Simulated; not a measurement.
Start of a relaxation of fluorite-type NiSi2 (0 0 1) on Si0.875Ge0.125, ordered (0 0 1), Sb on 1 of 2 substrate sites at each interface (film strained to the substrate, faces as cut), prepared with a machine-learned potential:

```xyz
42
Lattice="5.5003 0.0000 -0.0680 0.0000 5.5003 0.0360 1.9710 -2.5815 24.4991" Properties=species:S:1:pos:R:3 pbc="T T T"
Ge     5.3563     0.2507     3.5260
Si     2.6447     2.9424     3.6016
Si     1.3068     4.3306     4.9920
Si     4.0244     1.6094     4.9772
Sb     2.0580    -0.2667     0.5773
Si     5.5843     3.2875     0.8505
Si     3.9709     4.3039     2.2104
Si     1.2194     1.6644     2.1980
Ge     5.4918     0.1878     9.0606
Si     2.7506     2.9394     9.0861
Si     1.3449     4.2045    10.5050
Si     4.2140     1.6873    10.4583
Si     2.6877     0.2001     6.3232
Si     5.4514     2.9649     6.3128
Si     4.0745     4.3225     7.6897
Si     1.3652     1.5814     7.7089
Sb     2.6064     0.3808    11.9803
Si     5.4575     3.0224    11.9184
Ni     2.0046     1.3686    18.1715
Ni     4.7074    -1.2225    18.1691
Ni     4.6386     1.5203    15.5663
Ni     1.8698    -1.3645    15.5401
Ni     2.2045     1.3081    23.3420
Ni     4.8883    -1.4142    23.2210
Ni     4.8804     1.4483    20.6820
Ni     2.0698    -1.4213    20.6914
Si     3.3504     2.8292    16.9285
Si     6.1066     0.0491    16.8369
Si     6.1002     2.7790    16.8761
Si     3.3273     0.0368    16.8610
Si     6.4223     2.4331    14.0123
Si     3.6679    -0.2981    14.3045
Si     3.3549     2.8154    14.2802
Si     6.0368     0.0443    14.3544
Si     3.4691     2.7465    22.0968
Si     6.2197     0.0099    22.1010
Si     6.2856     2.7180    22.1671
Si     3.5209    -0.0347    22.0970
Si     6.1516     2.8197    19.4020
Si     3.4019     0.0658    19.5708
Si     3.4296     2.7504    19.4714
Si     6.1979     0.0154    19.5176
```

Computed with PBE (plane waves to 420 eV, PAW). No spin–orbit coupling; the runs are not spin-polarised. Its k-point mesh 5×5×1, Fermi–Dirac width 0.05 eV.

Held fixed: cell quantities a, b, gamma; free forces relaxed under 0.04 eV/Å.

Problem. What does it relax into, and how much energy is released?

Solution. The energy falls by 1.888 eV, and the end has space group P1.

```xyz
42
Lattice="5.4964 0.0000 -0.2190 -0.0019 5.5003 -0.0358 1.2915 -2.8993 24.0610" Properties=species:S:1:pos:R:3 pbc="T T T"
Ge     4.8965     0.0366     3.2350
Si     2.1464     2.7845     3.3428
Si     0.8567     4.1701     4.7736
Si     3.5504     1.4215     4.6859
Sb     2.0360     0.0119     0.5575
Si     4.7699     2.7646     0.2529
Si     3.5750     3.9965     1.8878
Si     0.6077     1.5564     2.0148
Ge     5.1301     0.0356     8.7502
Si     2.3991     2.8084     8.8294
Si     0.9797     4.0425    10.2854
Si     3.9144     1.5736    10.1768
Si     2.2524     0.0595     6.1055
Si     5.0088     2.8029     5.9774
Si     3.6519     4.1866     7.3697
Si     0.9647     1.4435     7.5197
Sb     2.0777     0.4811    11.6469
Si     4.9755     3.1035    11.6676
Ni     1.6701     1.2088    17.8396
Ni     4.4243    -1.5523    17.7409
Ni     4.3204     1.1731    15.0782
Ni     1.5814    -1.5653    15.2049
Ni     1.8509     1.2157    23.0618
Ni     4.6583    -1.4936    22.9671
Ni     4.5209     1.2192    20.3420
Ni     1.7680    -1.5140    20.4660
Si     3.0044     2.5551    16.4287
Si     5.7563    -0.1921    16.3419
Si     5.7378     2.5765    16.3324
Si     2.9838    -0.1674    16.4687
Si     6.0132     2.1762    13.6036
Si     3.3035    -0.6074    13.6964
Si     2.9578     2.5034    13.7961
Si     5.6937    -0.2599    13.7051
Si     3.1959     2.6085    21.7309
Si     5.9501    -0.1422    21.6781
Si     5.9562     2.6046    21.6922
Si     3.2072    -0.1468    21.8306
Si     5.8479     2.5861    19.0077
Si     3.1012    -0.1632    19.1273
Si     3.0933     2.5938    19.0953
Si     5.8406    -0.1565    19.0012
```
